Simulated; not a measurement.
**A computed series for PbI2: thickness series**

The parent structure is PbI2 in the CdI2 type structure (space group P-3m1, No. 164; a = 4.5590 Å, c = 6.9727 Å).

Free-standing slabs (3 atom(s) a layer) normal to the stacking axis with 15 Å of vacuum; in-plane cell relaxed.

The values are results of PBE-D3(BJ), spin-orbit coupling left out, not measurements.

Notes on the quantities. excess energy per area of both faces: slab less bulk energy over the cell's area: twice a surface energy.

```csv
change,band gap,in-plane lattice parameter a,excess energy per area of both faces
base,2.18 eV,4.559 Å,–
1 layer,2.58 eV,4.553 Å,0.20 J/m²
2 layers,2.44 eV,4.556 Å,0.21 J/m²
3 layers,2.33 eV,4.557 Å,0.21 J/m²
```

The excess energy carries the mismatch between the slab's and the bulk's meshes. Spin-orbit coupling, missing from the scalar runs, can matter with I and Pb. Stability against distortions was not tested.
